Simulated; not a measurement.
BaAlSiH (P3m1, No. 156, 4 atoms in the cell; start mp-571093) was calculated with PBEsol (PAW).

Numerical settings: plane-wave cutoff 500 eV, 12×12×8 k mesh (along the axes of the cell as run), Fermi–Dirac smearing 0.05 eV, scalar-relativistic PAW data made under PBE.

Cell (relaxed at this level):

```cif
data_HAlBaSi
_chemical_formula_sum 'Ba1 Al1 Si1 H1'
_space_group_name_H-M_alt 'P3m1'
_space_group_IT_number 156
_space_group_name_Hall 'P 3 -2"'
_cell_length_a 4.29893
_cell_length_b 4.29893
_cell_length_c 5.07358
_cell_angle_alpha 90.000
_cell_angle_beta 90.000
_cell_angle_gamma 120.000
loop_
_atom_site_label
_atom_site_type_symbol
_atom_site_symmetry_multiplicity
_atom_site_Wyckoff_symbol
_atom_site_fract_x
_atom_site_fract_y
_atom_site_fract_z
_atom_site_occupancy
Ba1 Ba 1 a 0.00000 0.00000 0.00485 1
Al1 Al 1 c 0.66667 0.33333 0.46894 1
Si1 Si 1 b 0.33333 0.66667 0.54450 1
H1 H 1 c 0.66667 0.33333 0.12462 1
```

Q: Estimate the band gap that the calculation returns.

A: 
- band gap: 0.66 eV (on the SCF k mesh)

Note: the relaxation could not lower the start's symmetry, so the cell can be a saddle point above a distorted one.

Spin–orbit coupling is not included.

A start named mp-… is a Materials Project structure, which need not be a measured phase.

The program is a first-principles code.
